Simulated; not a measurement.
We consider tetragonal perovskite PbTiO₃, described by r²SCAN+SOC (PAW).

Settings: plane-wave cutoff 560 eV, 10×10×8 k mesh (along the axes of the cell as run), Fermi–Dirac smearing 0.01 eV, PAW data made under PBE.

Cell (relaxed at this level):

PbTiO3 is taken in the tetragonal space group P4mm (No. 99), Pearson symbol tP5. Cell: a = 3.840 Å, b = 3.840 Å, c = 4.505 Å, α = 90.00°, β = 90.00°, γ = 90.00°. Ti on 1b is surrounded by 1 O at 1.737 Å and 4 O at 1.978 Å and 1 O at 2.768 Å. Pb on 1a is surrounded by 4 O at 2.468 Å and 4 O at 2.816 Å. O1 on 1b has 1 Ti at 1.737 Å and 1 Ti at 2.768 Å and 4 Pb at 2.816 Å. O2 on 2c has 2 Ti at 1.978 Å and 2 Pb at 2.468 Å. (Neighbours: up to the widest gap in distance over summed covalent radii, below 1.35, at either atom; cation-cation and far metal-metal contacts left out.)

### Question
Predict the bulk modulus B0, band gap, smallest direct gap on the k points sampled and direct gap at Γ.

### Answer

bulk modulus B0: 43.5 GPa
band gap: 2.13 eV (indirect)
smallest direct gap on the k points sampled: 3.14 eV
direct gap at Γ: 3.62 eV

Note: the bulk modulus comes from volumes at which shape and atoms were relaxed.

Computed values are for the static lattice.

Computing time: around 3 core-hours (rough).
